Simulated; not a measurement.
Structure of molten Si₁₄B₁₄C₁₄N₂₈ (periodic cell): The frame is taken from the liquid, at a set temperature of 3300 K (mean kinetic temperature of the stretch 3645 K), run with the CHGNet potential and a short-range wall. N atoms were pushed apart under 1.9 Å during the dynamics, to hinder bonds among them. The volume is set by the preparation, not predicted. It is a model cell: composition and starting density were chosen by hand, and all elements were melted together. Levels lie close to the Fermi energy in this frame, and no moments were tried. The stretch lasted under a few ps.

```
BCN2Si
1.0
    9.48510     0.00000     0.00000
    0.00000     9.48510     0.00000
    0.00000     0.00000     9.48510
Si B C N
14 14 14 28
Cartesian
  3.47551   6.83745   1.57496
  4.16441   4.41926   3.71937
  0.12731   9.14625   7.68077
  4.08479   0.58134   7.44462
  1.46266   9.34198   0.37949
  0.11950   1.86845   2.20407
  7.23946   0.33572   2.72043
  8.41004   8.40253   0.43440
  2.41810   4.85138   5.97988
  4.04959   6.74006   4.67459
  6.24536   4.90975   6.17793
  5.15782   2.33519   0.81817
  8.24275   4.59276   7.61334
  6.07850   3.02384   8.11089
  5.21512   8.96258   5.98704
  3.13760   2.42357   2.80916
  7.47734   6.68689   3.79009
  1.34272   7.14681   5.70152
  3.39221   4.12004   8.29222
  6.35447   6.34081   1.23403
  8.93444   6.15012   2.16762
  8.14786   6.87800   6.21326
  5.98883   8.85489   3.90550
  6.39399   3.13964   3.23143
  3.85971   8.03390   8.69759
  7.67046   0.36416   6.73375
  2.75194   1.56845   4.32211
  3.71839   6.57642   7.22947
  2.47275   2.98719   5.47557
  8.78069   1.39637   6.16407
  0.36352   4.74034   3.43224
  4.54780   7.07355   9.47659
  4.84365   0.35896   3.06996
  0.32699   5.10961   9.46679
  3.23726   3.52853   0.24663
  9.20315   4.08338   5.58496
  7.15955   3.39771   6.81615
  8.49266   2.89214   6.07005
  3.06843   1.91756   5.67313
  0.85705   4.22533   4.82852
  0.68472   7.12761   1.61244
  8.28448   2.65920   9.31099
  2.96388   9.00100   8.79151
  1.97031   7.69285   1.92186
  8.91765   3.70036   8.71515
  3.84638   0.91984   3.64758
  6.45146   9.41977   6.12344
  5.85663   4.37450   2.90531
  0.52669   7.99604   9.02442
  5.20497   7.88839   4.59623
  2.53504   6.86896   5.52160
  0.41787   0.50598   6.23063
  4.75290   3.60679   7.52012
  8.60961   0.29194   1.68956
  5.79716   6.64857   0.16842
  6.77278   2.63795   0.17449
  0.58697   5.44003   1.16942
  9.38432   5.96094   3.60803
  2.91135   5.46066   7.76813
  7.41817   6.48228   5.05932
  4.15009   7.68190   7.36026
  1.78388   1.56341   2.63213
  7.38937   1.94778   3.29674
  7.33908   6.82533   2.25986
  3.41566   5.88703   2.95457
  4.65476   5.18747   5.32341
  0.13286   7.14216   6.53348
  7.99048   9.20947   8.11677
  3.82361   3.11061   1.36387
  7.22840   6.00227   7.19791
```

All values below come from PBE, scalar-relativistic without spin-orbit coupling (plane waves to 420 eV, PAW). Sampling: the zone centre alone; Fermi-Dirac width 0.1 eV; no spin polarisation. One k-point is coarse where levels lie close to the Fermi energy, as here: forces can move by some tenths of an eV/Å on a denser mesh.

Question: What static pressure (without the ions' kinetic part) does the frame have on this sampling and cutoff?

Answer: -1.07 GPa

Question: Give the DFT forces beside those of the CHGNet potential, and the mean absolute difference of the components.

Answer: 
| atom | Fx | Fy | Fz | Fx CHGNet | Fy CHGNet | Fz CHGNet |
|---|---|---|---|---|---|---|
| Si1 | -1.06 | 0.66 | 0.03 | -0.47 | 0.12 | -0.24 |
| Si2 | 1.35 | -0.62 | -2.83 | 1.38 | 0.84 | -1.25 |
| Si3 | 0.15 | -3.08 | -0.25 | -0.56 | -2.92 | -0.81 |
| Si4 | -1.11 | 0.67 | -0.80 | -1.69 | 0.11 | -1.01 |
| Si5 | 2.26 | -0.95 | -0.73 | 1.71 | -2.01 | -0.54 |
| Si6 | -1.32 | -0.17 | -1.71 | -0.21 | -0.82 | -0.12 |
| Si7 | 0.15 | 1.26 | 0.62 | -0.24 | 0.88 | 0.30 |
| Si8 | 0.21 | 1.43 | -2.00 | 1.29 | 1.51 | -2.10 |
| Si9 | -0.69 | -1.02 | 0.36 | 0.30 | -0.64 | 0.15 |
| Si10 | -1.26 | -0.90 | -2.27 | -0.64 | -1.29 | -1.92 |
| Si11 | -1.04 | 0.88 | -0.21 | -0.47 | 1.29 | -0.34 |
| Si12 | 4.06 | -4.02 | -0.71 | 2.81 | -2.26 | -0.64 |
| Si13 | -0.14 | 5.26 | -5.00 | -0.76 | 3.93 | -4.11 |
| Si14 | 0.59 | -3.14 | 1.41 | 1.48 | -2.26 | 2.00 |
| B15 | -0.81 | -1.11 | -0.58 | -0.03 | -1.04 | -0.79 |
| B16 | -2.28 | 0.02 | -2.27 | -2.22 | -0.69 | -2.26 |
| B17 | 0.13 | -0.48 | -5.00 | -0.33 | 0.13 | -3.92 |
| B18 | -10.34 | 1.38 | 3.58 | -8.63 | 1.59 | 2.62 |
| B19 | 3.80 | 0.21 | 0.48 | 2.69 | 0.19 | -0.77 |
| B20 | 4.79 | -0.09 | 5.53 | 2.60 | -0.55 | 4.69 |
| B21 | 1.14 | 2.82 | 0.58 | 0.43 | 2.27 | 1.42 |
| B22 | 0.59 | -2.69 | 1.79 | 0.87 | -1.76 | 1.52 |
| B23 | -1.83 | 1.07 | -0.64 | -2.10 | 0.19 | -0.35 |
| B24 | 3.34 | -1.96 | -0.87 | 2.21 | -1.44 | -0.51 |
| B25 | 1.21 | -0.80 | -1.40 | -0.24 | 1.14 | 0.38 |
| B26 | -2.59 | 0.21 | 1.37 | -1.27 | -0.68 | 1.33 |
| B27 | -0.11 | -2.21 | -2.73 | 0.18 | -2.62 | -4.39 |
| B28 | -5.49 | -10.45 | 0.86 | -5.15 | -12.05 | -0.47 |
| C29 | -1.51 | 5.67 | 1.06 | -1.78 | 5.07 | 0.56 |
| C30 | 0.00 | -0.72 | 1.43 | 1.70 | -1.05 | 0.52 |
| C31 | 0.59 | 0.33 | 3.17 | 0.75 | 1.27 | 3.66 |
| C32 | -0.69 | -1.93 | 5.46 | 1.62 | -2.97 | 5.45 |
| C33 | -0.17 | 1.16 | 1.13 | -0.70 | 0.80 | 2.17 |
| C34 | 0.50 | 1.41 | 0.07 | 0.64 | 0.40 | 1.37 |
| C35 | -0.36 | 0.94 | -0.74 | 0.47 | -0.08 | 0.24 |
| C36 | -0.83 | -3.47 | 3.39 | 0.40 | -2.97 | 1.50 |
| C37 | 2.09 | -1.56 | -4.15 | 2.63 | -1.55 | -3.20 |
| C38 | 0.09 | -0.19 | -0.65 | -1.26 | -0.34 | 0.60 |
| C39 | 1.04 | -4.53 | 4.54 | 2.65 | -4.49 | 5.11 |
| C40 | 0.11 | 1.30 | 0.09 | -1.50 | 2.08 | -0.74 |
| C41 | 3.43 | 0.54 | 1.26 | 2.84 | 1.62 | 0.79 |
| C42 | 0.67 | 0.81 | 2.75 | -0.80 | 0.83 | 0.91 |
| N43 | -2.58 | 4.87 | 0.53 | -2.35 | 4.89 | 0.96 |
| N44 | -5.08 | -0.86 | -2.70 | -4.64 | -0.60 | -1.88 |
| N45 | 1.07 | -4.41 | 5.15 | -0.20 | -3.55 | 4.53 |
| N46 | 1.60 | 0.14 | -2.36 | 2.77 | -0.51 | -2.23 |
| N47 | 2.47 | 0.78 | -0.34 | 1.15 | 0.92 | -0.01 |
| N48 | -0.64 | -3.04 | 1.70 | -0.26 | -2.73 | 1.18 |
| N49 | 0.10 | 2.38 | 1.43 | -0.53 | 2.46 | 0.45 |
| N50 | -0.51 | 1.91 | 1.71 | 0.19 | 2.44 | 1.32 |
| N51 | 6.57 | -1.77 | -2.22 | 5.01 | -1.85 | -1.32 |
| N52 | -0.69 | 3.23 | -0.81 | -2.26 | 3.43 | 0.02 |
| N53 | -5.51 | 3.23 | 0.37 | -4.82 | 2.54 | 0.73 |
| N54 | 0.27 | -1.15 | -0.06 | 0.43 | -0.61 | -0.47 |
| N55 | -1.59 | 0.25 | -2.88 | -2.11 | 1.12 | -3.08 |
| N56 | 1.91 | 1.06 | -1.49 | 2.29 | 1.39 | -1.71 |
| N57 | -1.95 | -0.31 | -1.04 | -1.48 | -0.09 | -2.10 |
| N58 | 0.09 | -1.58 | -2.97 | -0.35 | -2.20 | -3.21 |
| N59 | -0.01 | -1.07 | -2.38 | 0.28 | -1.25 | -2.01 |
| N60 | -0.60 | 0.64 | 0.17 | -0.74 | 0.00 | -0.59 |
| N61 | 5.48 | 8.20 | -1.77 | 5.91 | 9.25 | -3.01 |
| N62 | 2.69 | 2.06 | 2.30 | 1.58 | 3.47 | 2.11 |
| N63 | -2.74 | 3.52 | -0.30 | -2.05 | 3.47 | -0.45 |
| N64 | 1.39 | -3.09 | 1.13 | 2.31 | -2.29 | 1.44 |
| N65 | 2.50 | -0.83 | 3.43 | 1.95 | -0.88 | 2.32 |
| N66 | -0.55 | 0.65 | -1.01 | -0.73 | 0.09 | -0.22 |
| N67 | 0.38 | 1.13 | -2.97 | 0.45 | 1.05 | -2.01 |
| N68 | -0.31 | 1.16 | -0.49 | -0.02 | 0.74 | 0.13 |
| N69 | -4.34 | 0.88 | 1.07 | -3.90 | 0.13 | 0.77 |
| N70 | 1.90 | 0.05 | 1.41 | 1.51 | -0.56 | 1.53 |
(forces in eV/Å)
Mean absolute difference 0.670 eV/Å against an r.m.s. DFT component of 2.49 eV/Å.
